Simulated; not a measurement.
**Step by step: energy of one form of ReWB4 over another**

Consider the energy of one form of ReWB4 over another. The value is E(A) − E(B), in meV per atom.

A: ReWB4 (Pmmn), 12 atoms in the cell; this is a hypothetical ordering on the ReB2 structure, with W and Re mixed within each metal layer; spin state with PBE: run without spin.
```yaml
crystal:
  lattice:
    - [-2.92419, 0.00000, 0.00000]
    - [0.00000, 0.00000, -5.04324]
    - [0.00000, -7.62848, 0.00000]
  atoms:
    - { symbol: W, position: [0.00000, 0.91465, 0.00000] }
    - { symbol: W, position: [0.50000, 0.08535, 0.50000] }
    - { symbol: B, position: [0.00000, 0.91664, 0.70775] }
    - { symbol: B, position: [0.50000, 0.08336, 0.79225] }
    - { symbol: B, position: [0.50000, 0.08336, 0.20775] }
    - { symbol: B, position: [0.00000, 0.91664, 0.29225] }
    - { symbol: Re, position: [0.50000, 0.42000, 0.00000] }
    - { symbol: Re, position: [0.00000, 0.58000, 0.50000] }
    - { symbol: B, position: [0.50000, 0.41727, 0.70469] }
    - { symbol: B, position: [0.00000, 0.58273, 0.79531] }
    - { symbol: B, position: [0.00000, 0.58273, 0.20469] }
    - { symbol: B, position: [0.50000, 0.41727, 0.29531] }
```

B: ReWB4 (P-6m2), 6 atoms in the cell; this is a hypothetical ordering on the ReB2 structure, with W and Re in alternate metal layers; spin state with PBE: run without spin.
```yaml
crystal:
  lattice:
    - [2.91639, 0.00000, 0.00000]
    - [-1.45820, 2.52567, 0.00000]
    - [0.00000, 0.00000, 7.63809]
  atoms:
    - { symbol: W, position: [0.66667, 0.33333, 0.50000] }
    - { symbol: Re, position: [0.33333, 0.66667, 0.00000] }
    - { symbol: B, position: [0.66667, 0.33333, 0.20272] }
    - { symbol: B, position: [0.33333, 0.66667, 0.29004] }
    - { symbol: B, position: [0.33333, 0.66667, 0.70996] }
    - { symbol: B, position: [0.66667, 0.33333, 0.79728] }
```

Setting: static, neutral cells (PAW) whose structures rest at the PBE level. The program runs with its default PAW set. Other levels take these structures. The lattices are those relaxed with PBE, so at other levels the solids can be strained, which adds to the spread. A dispersion term (D3(BJ), or D4 for r2SCAN) was computed beside these levels and is taken off wherever the name lacks it. Spin-orbit coupling is left out.

Total energies of the cells in eV, at zero smearing width. They compare only within one column; the weights balance every element.

| cell | atoms | weight | r2SCAN | PBEsol |
|---|---|---|---|---|
| A: ReWB4 (Pmmn) | 12 | +1 | -43813.59919 | -43214.09840 |
| B: ReWB4 (P-6m2) | 6 | −2 | -21906.69651 | -21606.95797 |

r2SCAN: (-43813.59919) − 2 × (-21906.69651) = -0.206 eV; dividing by 12 atoms gives -17 meV/atom.

PBEsol: (-43214.09840) − 2 × (-21606.95797) = -0.182 eV; dividing by 12 atoms gives -15 meV/atom.

What follows from the r2SCAN value: Against the thermal energy at 300 K, k_BT = 25.9 meV, the difference of 17.2 meV per atom is 0.66 k_BT. To turn the order at 1000 K, where k_BT = 86.2 meV, the higher one would need 0.20 k_B per atom more entropy.
